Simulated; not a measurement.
Starting geometry of a relaxation of a model of amorphous Nb16O41H2, as a machine-learned potential (CHGNet) left it. It is a model cell: composition and starting density were chosen by hand, and all elements were melted together.

```yaml
crystal:
  lattice:
    - [9.45197, 0.00000, 0.00000]
    - [0.00000, 9.45197, 0.00000]
    - [0.00000, 0.00000, 9.45197]
  atoms:
    - { symbol: Nb, position: [0.49788, 0.34647, 0.33244] }
    - { symbol: Nb, position: [0.53866, 0.73136, 0.49550] }
    - { symbol: Nb, position: [0.07511, 0.64217, 0.95612] }
    - { symbol: Nb, position: [0.35100, 0.17900, 0.66518] }
    - { symbol: Nb, position: [0.07802, 0.27072, 0.01590] }
    - { symbol: Nb, position: [0.09163, 0.01303, 0.55722] }
    - { symbol: Nb, position: [0.95597, 0.62685, 0.58039] }
    - { symbol: Nb, position: [0.79144, 0.76186, 0.30067] }
    - { symbol: Nb, position: [0.19263, 0.61302, 0.33859] }
    - { symbol: Nb, position: [0.47433, 0.85436, 0.87961] }
    - { symbol: Nb, position: [0.79404, 0.07276, 0.83355] }
    - { symbol: Nb, position: [0.64362, 0.39967, 0.65045] }
    - { symbol: Nb, position: [0.42158, 0.15352, 0.05119] }
    - { symbol: Nb, position: [0.82599, 0.45381, 0.16572] }
    - { symbol: Nb, position: [0.43458, 0.48205, 0.91545] }
    - { symbol: Nb, position: [0.07311, 0.95715, 0.18345] }
    - { symbol: O, position: [0.49127, 0.68134, 0.96909] }
    - { symbol: O, position: [0.17082, 0.82628, 0.28227] }
    - { symbol: O, position: [0.94326, 0.12128, 0.97044] }
    - { symbol: O, position: [0.62824, 0.14974, 0.00300] }
    - { symbol: O, position: [0.77962, 0.73237, 0.51373] }
    - { symbol: O, position: [0.56665, 0.52169, 0.49245] }
    - { symbol: O, position: [0.00328, 0.34097, 0.18999] }
    - { symbol: O, position: [0.50455, 0.25501, 0.51692] }
    - { symbol: O, position: [0.15522, 0.18970, 0.69010] }
    - { symbol: O, position: [0.61185, 0.85856, 0.35790] }
    - { symbol: O, position: [0.69885, 0.35446, 0.29743] }
    - { symbol: O, position: [0.90905, 0.62378, 0.06911] }
    - { symbol: O, position: [0.30004, 0.03060, 0.53310] }
    - { symbol: O, position: [0.76646, 0.37451, 0.00716] }
    - { symbol: O, position: [0.06813, 0.81889, 0.55474] }
    - { symbol: O, position: [0.26015, 0.56785, 0.88243] }
    - { symbol: O, position: [0.83127, 0.46244, 0.60572] }
    - { symbol: O, position: [0.86968, 0.91282, 0.19180] }
    - { symbol: O, position: [0.03522, 0.06469, 0.37685] }
    - { symbol: O, position: [0.28271, 0.28587, 0.95641] }
    - { symbol: O, position: [0.28128, 0.85053, 0.80923] }
    - { symbol: O, position: [0.44643, 0.16834, 0.25217] }
    - { symbol: O, position: [0.42879, 0.08379, 0.81960] }
    - { symbol: O, position: [0.51353, 0.80877, 0.67122] }
    - { symbol: O, position: [0.17885, 0.58273, 0.14344] }
    - { symbol: O, position: [0.62126, 0.51896, 0.80474] }
    - { symbol: O, position: [0.98338, 0.67061, 0.77503] }
    - { symbol: O, position: [0.68250, 0.91347, 0.86128] }
    - { symbol: O, position: [0.19888, 0.10306, 0.11832] }
    - { symbol: O, position: [0.42592, 0.37202, 0.73417] }
    - { symbol: O, position: [0.68765, 0.62002, 0.21562] }
    - { symbol: O, position: [0.35556, 0.70798, 0.42475] }
    - { symbol: O, position: [0.09020, 0.84041, 0.00744] }
    - { symbol: O, position: [0.48190, 0.38695, 0.08924] }
    - { symbol: O, position: [0.91950, 0.02575, 0.68965] }
    - { symbol: O, position: [0.32557, 0.44664, 0.33563] }
    - { symbol: O, position: [0.70386, 0.21885, 0.72754] }
    - { symbol: O, position: [0.96094, 0.63536, 0.34618] }
    - { symbol: O, position: [0.43225, 0.95168, 0.05682] }
    - { symbol: O, position: [0.12264, 0.53016, 0.52070] }
    - { symbol: O, position: [0.03348, 0.42154, 0.90655] }
    - { symbol: H, position: [0.20161, 0.87046, 0.87471] }
    - { symbol: H, position: [0.66920, 0.24708, 0.01582] }
```

Computed with PBE, scalar-relativistic without spin-orbit coupling (plane waves to 420 eV, PAW). Sampling: the zone centre alone; Fermi-Dirac width 0.02 eV; no spin polarisation. The cell is held.

Neighbours within Nb-Nb 3.12 Å, Nb-O 2.66 Å, Nb-H 2.15 Å, O-O 1.58 Å, O-H 1.16 Å, H-H 0.90 Å count as bonded. Two cations that share two anions don't count as bonded, nor two that share one unless they lie closer than Nb-Nb 3.04 Å.

Question: What does the relaxation do?

Answer: The energy falls by 10 meV/atom in 12 steps, and the largest force component goes from 1.13 to 0.018 eV/Å. Self-consistency was reached. Stress components of up to 3.0 GPa stay. Mean coordination at one set of cut-offs (metal atoms count anions alone where O, N, F or Cl are present): Nb 5.56 to 5.62, O 2.22 to 2.24, H 1.00 to 1.00. A later run seeded with moments lost them.

Question: How do the atoms move (Å, apart from the cell's own change and a common shift)?

Answer: 
```json
[
 {"atom": "O50", "dx": "0.01", "dy": "0.18", "dz": "0.06"},
 {"atom": "O20", "dx": "-0.09", "dy": "0.13", "dz": "0.03"},
 {"atom": "O42", "dx": "0.02", "dy": "-0.12", "dz": "0.09"},
 {"atom": "O56", "dx": "-0.10", "dy": "-0.06", "dz": "-0.08"},
 {"atom": "Nb6", "dx": "0.09", "dy": "-0.11", "dz": "-0.01"},
 {"atom": "Nb11", "dx": "0.06", "dy": "0.00", "dz": "-0.13"},
 {"atom": "O51", "dx": "0.01", "dy": "-0.11", "dz": "-0.09"},
 {"atom": "H58", "dx": "0.09", "dy": "0.01", "dz": "0.11"},
 {"atom": "O25", "dx": "0.00", "dy": "-0.12", "dz": "0.06"},
 {"atom": "O18", "dx": "0.12", "dy": "-0.02", "dz": "-0.05"},
 {"atom": "O28", "dx": "0.00", "dy": "-0.10", "dz": "-0.09"},
 {"atom": "O38", "dx": "-0.10", "dy": "0.08", "dz": "0.02"},
 {"atom": "O35", "dx": "0.08", "dy": "-0.09", "dz": "0.04"},
 {"atom": "O17", "dx": "-0.01", "dy": "0.03", "dz": "-0.12"},
 {"atom": "O52", "dx": "0.04", "dy": "0.10", "dz": "0.06"},
 {"atom": "O31", "dx": "0.05", "dy": "-0.09", "dz": "-0.07"},
 {"atom": "O19", "dx": "0.00", "dy": "0.02", "dz": "-0.12"},
 {"atom": "O30", "dx": "0.01", "dy": "-0.03", "dz": "0.11"},
 {"atom": "H59", "dx": "0.04", "dy": "0.09", "dz": "0.05"},
 {"atom": "O22", "dx": "-0.03", "dy": "0.06", "dz": "0.08"},
 {"atom": "O27", "dx": "-0.03", "dy": "0.09", "dz": "0.05"},
 {"atom": "O36", "dx": "0.04", "dy": "0.00", "dz": "0.10"},
 {"atom": "O45", "dx": "-0.10", "dy": "-0.01", "dz": "0.00"},
 {"atom": "Nb3", "dx": "-0.05", "dy": "-0.05", "dz": "-0.07"},
 {"atom": "Nb16", "dx": "0.05", "dy": "-0.08", "dz": "-0.03"},
 {"atom": "Nb7", "dx": "-0.06", "dy": "-0.06", "dz": "-0.05"},
 {"atom": "O44", "dx": "0.01", "dy": "0.09", "dz": "0.02"},
 {"atom": "O39", "dx": "0.05", "dy": "0.00", "dz": "-0.07"},
 {"atom": "Nb10", "dx": "0.01", "dy": "0.04", "dz": "-0.07"},
 {"atom": "O48", "dx": "-0.01", "dy": "0.03", "dz": "0.08"},
 {"atom": "Nb12", "dx": "-0.07", "dy": "0.01", "dz": "0.04"},
 {"atom": "O49", "dx": "0.01", "dy": "-0.07", "dz": "0.03"},
 {"atom": "O41", "dx": "-0.06", "dy": "0.00", "dz": "0.06"},
 {"atom": "O34", "dx": "0.06", "dy": "0.00", "dz": "0.03"},
 {"atom": "O54", "dx": "-0.05", "dy": "0.02", "dz": "-0.05"},
 {"atom": "O24", "dx": "-0.03", "dy": "0.06", "dz": "0.00"},
 {"atom": "O55", "dx": "-0.03", "dy": "0.01", "dz": "-0.06"},
 {"atom": "O43", "dx": "0.01", "dy": "-0.04", "dz": "-0.05"},
 {"atom": "Nb1", "dx": "-0.02", "dy": "0.06", "dz": "0.02"},
 {"atom": "O23", "dx": "0.01", "dy": "-0.03", "dz": "-0.06"},
 {"atom": "O29", "dx": "0.06", "dy": "0.01", "dz": "0.01"},
 {"atom": "O57", "dx": "0.05", "dy": "-0.03", "dz": "-0.02"},
 {"atom": "Nb15", "dx": "-0.03", "dy": "0.01", "dz": "0.05"},
 {"atom": "O33", "dx": "-0.06", "dy": "0.01", "dz": "-0.01"},
 {"atom": "O47", "dx": "0.05", "dy": "0.04", "dz": "0.00"},
 {"atom": "Nb8", "dx": "-0.03", "dy": "0.05", "dz": "0.01"},
 {"atom": "Nb13", "dx": "0.01", "dy": "-0.02", "dz": "0.05"},
 {"atom": "O46", "dx": "-0.02", "dy": "-0.02", "dz": "0.05"},
 {"atom": "Nb14", "dx": "0.02", "dy": "0.00", "dz": "0.05"},
 {"atom": "Nb5", "dx": "0.00", "dy": "-0.03", "dz": "-0.04"},
 {"atom": "Nb9", "dx": "-0.03", "dy": "0.04", "dz": "-0.01"},
 {"atom": "O53", "dx": "0.03", "dy": "0.01", "dz": "-0.03"},
 {"atom": "O32", "dx": "-0.02", "dy": "0.01", "dz": "0.04"},
 {"atom": "Nb4", "dx": "-0.03", "dy": "0.01", "dz": "0.02"},
 {"atom": "O37", "dx": "-0.01", "dy": "0.03", "dz": "0.00"},
 {"atom": "Nb2", "dx": "-0.03", "dy": "0.02", "dz": "0.00"},
 {"atom": "O40", "dx": "0.03", "dy": "0.00", "dz": "0.00"},
 {"atom": "O21", "dx": "0.00", "dy": "-0.01", "dz": "-0.02"},
 {"atom": "O26", "dx": "0.01", "dy": "0.00", "dz": "-0.01"}
]
```
